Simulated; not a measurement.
# A computed series for Be: element substitutions

Consider Be in the hcp (Mg type) structure (space group P6_3/mmc, No. 194).

```
Be
1.0
    2.26371     0.00000     0.00000
   -1.13186     1.96043     0.00000
    0.00000     0.00000     3.56389
Be
2
Direct
  0.33333   0.66667   0.75000
  0.66667   0.33333   0.25000
```

Each row replaces one element on all its sites; cell and atoms are relaxed.

Level of theory: Kohn–Sham DFT with the r2SCAN functional, run with PAW and 500 eV plane waves, without spin-orbit coupling.

Candidates:
(a) Be → Mg
(b) Be → Si
(c) Be → C
(d) Be → Fe

Before the change:

- Volume per atom = 7.91 Å³

Question: Order them by volume per atom, lowest first.

Answer: (c) Be → C (6.09 Å³), (d) Be → Fe (12.19 Å³), (b) Be → Si (13.69 Å³), (a) Be → Mg (22.60 Å³)

Magnetic state unchecked against other starts. A substituted structure can be a hypothetical phase: it was relaxed in the symmetry of its start and not tested for stability. C kept the space group but not the close packing: its cell collapsed along the hexagonal axis to c = 2.25 Å, shorter than a = 2.50 Å, and its volume belongs to that hypothetical structure. Fe was run ferromagnetic and keeps about 2.9 μB per atom, on which its volume depends; the others were run without spin polarisation.
